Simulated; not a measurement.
Effect of uniaxial strain ε_zz = −3.00 % on ZnSe

The parent structure is ZnSe in the zinc blende structure (space group F-43m, No. 216; a = 5.633 Å). Axes: x, y, z lie along the cube axes.

It is then changed as follows: uniaxial strain ε_zz = −3.00 %, all other strain components held at zero, atoms relaxed at fixed cell.

All numbers come from DFT with PBEsol, PAW potentials and a 420 eV plane-wave cutoff, no SOC. k-mesh 10×10×10 (Γ-centred); smearing 0.05 eV (Fermi–Dirac).

The space group goes from F-43m (No. 216) to I-4m2 (No. 119) and the energy rises by 5.7 meV/atom. The band gap grows by 0.05 eV, from 1.24 eV to 1.29 eV and the gap character is still direct at Γ. The electron mass changes from 0.091 mₑ (at Γ) to 0.097 mₑ (at Γ) and the hole mass is 0.10 mₑ along z, 0.54 mₑ across (at Γ). The valence-band top at Γ (three highest levels, from the VBM) changes from 0.00, 0.00, 0.00 eV to 0.00, -0.11, -0.11 eV and the valley order (the lowest conduction-band minima on the path, energy above the VBM, named in the base's zone) changes from Γ 1.24 eV; L along ⟨111⟩ 2.48 eV to Γ 1.29 eV; L along [1-11] 2.45 eV; X along [001] 2.56 eV; X along [100] 2.71 eV. The stress (xx, yy, zz, yz, xz, xy; compression positive) amounts to (1.78, 1.78, 2.77, 0.00, 0.00, 0.00) GPa.

Effective masses come from finite differences of ±0.01 Å⁻¹. No phonon test of stability was made. Labels are those of the standard path for the cell's own space group.
